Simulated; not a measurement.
**epsilon TaN (0 0 1) on diamond (1 1 1) (film strained to the substrate, started from cuts of the bulks and a machine-learned relaxation; slabs C56 and Ta10N12, which can lie off the formulas)**

A periodic stack without vacuum, epsilon TaN (0 0 1) on diamond (1 1 1) (film strained to the substrate, started from cuts of the bulks and a machine-learned relaxation; slabs C56 and Ta10N12, which can lie off the formulas): substrate slab C56, film Ta10N12, surface cells [[-2, 2], [-2, 0]] and [[-1, -1], [0, -1]], film strained by -3.4 and -3.4 %, outermost planes C/C and NTa/NTa as cut, which need not be the usual terminations and can put a slab off its formula.

The start was prepared with a machine-learned potential, and the result is one local minimum, with the in-plane cell held and forces under 0.04 eV/Å; the film can end far from its bulk form.

Calculation: PBE (plane waves to 420 eV, PAW). Spin–orbit coupling is left out; the runs are not spin-polarised; PBE gaps are too small against experiment. Its k-point mesh 6×6×1, Fermi–Dirac width 0.05 eV.

| Item | Result |
|---|---|
| interface area | 22.1 Å² |
| period | 25.93 Å |
| heights between the nearest atoms of the two slabs at the two interfaces | 1.83 and 1.49 Å |
| C–Ta contacts across the interfaces within 1.22 times the sum of covalent radii | 8, mean 2.51 Å |
| C–N contacts across the interfaces within 1.22 times the sum of covalent radii | 3, mean 1.54 Å |
| hole barrier (PBE, at the middle of a substrate layer that carries a field) | 1.19 eV |
| electron barrier (PBE, at the middle of a substrate layer that carries a field) | 2.93 eV |
| slope of the mean potential energy in the substrate | +1.2 MV/cm × e |

```
CELL_PARAMETERS angstrom
      5.05037    -0.00017    -0.08634
      2.52502     4.37410    -0.06666
     -0.45397    -1.96501    25.95066
ATOMIC_POSITIONS crystal
  C  0.90348 0.62234 0.05254
  C  0.41124 0.62142 0.05488
  C  0.90130 0.11753 0.05489
  C  0.39734 0.13134 0.05486
  C  0.23752 0.94939 0.03970
  C  0.72144 0.94625 0.03289
  C  0.23808 0.46280 0.03288
  C  0.75465 0.42959 0.03289
  C  0.56487 0.32870 0.13510
  C  0.06293 0.32890 0.13385
  C  0.56577 0.82935 0.13384
  C  0.06624 0.82604 0.13385
  C  0.89960 0.65160 0.11340
  C  0.40521 0.64838 0.11466
  C  0.89570 0.15034 0.11467
  C  0.39761 0.15787 0.11465
  C  0.22668 0.03301 0.21345
  C  0.72707 0.03286 0.21380
  C  0.22628 0.53304 0.21383
  C  0.72637 0.53378 0.21379
  C  0.56112 0.35717 0.19431
  C  0.06010 0.35750 0.19371
  C  0.56179 0.85738 0.19369
  C  0.06171 0.85576 0.19372
  C  0.88805 0.73823 0.29337
  C  0.38822 0.73827 0.29323
  C  0.88836 0.23807 0.29310
  C  0.38837 0.23776 0.29323
  C  0.22290 0.06177 0.27324
  C  0.72312 0.06153 0.27341
  C  0.22251 0.56190 0.27350
  C  0.72278 0.56227 0.27341
  C  0.55079 0.44241 0.37258
  C  0.04966 0.44231 0.37267
  C  0.54974 0.94315 0.37291
  C  0.04944 0.94401 0.37262
  C  0.88423 0.76698 0.35311
  C  0.38452 0.76704 0.35301
  C  0.88459 0.26671 0.35272
  C  0.38461 0.26645 0.35300
  C  0.21056 0.14795 0.45217
  C  0.71214 0.14802 0.45199
  C  0.21153 0.64798 0.45112
  C  0.71212 0.64659 0.45210
  C  0.54695 0.47128 0.43250
  C  0.04586 0.47124 0.43262
  C  0.54610 0.97197 0.43361
  C  0.04571 0.97265 0.43257
  C  0.88117 0.84686 0.53234
  C  0.37276 0.84392 0.53337
  C  0.87521 0.34529 0.52400
  C  0.36773 0.36281 0.53216
  C  0.20949 0.17658 0.51736
  C  0.70715 0.17703 0.51688
  C  0.20816 0.67451 0.50971
  C  0.70905 0.67547 0.51590
  Ta 0.19242 0.73121 0.60391
  N  0.84054 0.14313 0.63371
  N  0.45043 0.78911 0.66181
  N  0.21964 0.38189 0.63601
  Ta 0.26177 0.80527 0.74210
  Ta 0.57140 0.11252 0.68300
  Ta 0.89007 0.45721 0.68355
  N  0.85825 0.20094 0.74159
  N  0.65673 0.80975 0.74710
  N  0.25013 0.41283 0.74176
  Ta 0.24885 0.86051 0.85505
  Ta 0.58597 0.16987 0.80086
  Ta 0.92068 0.49968 0.80099
  N  0.85019 0.26120 0.85787
  N  0.64762 0.86243 0.85760
  N  0.24978 0.46213 0.85786
  Ta 0.24287 0.91149 0.96047
  Ta 0.57858 0.22437 0.91808
  Ta 0.91227 0.55733 0.91776
  N  0.83686 0.32456 0.97558
  N  0.64754 0.91805 0.97558
  N  0.24114 0.51366 0.97559
```
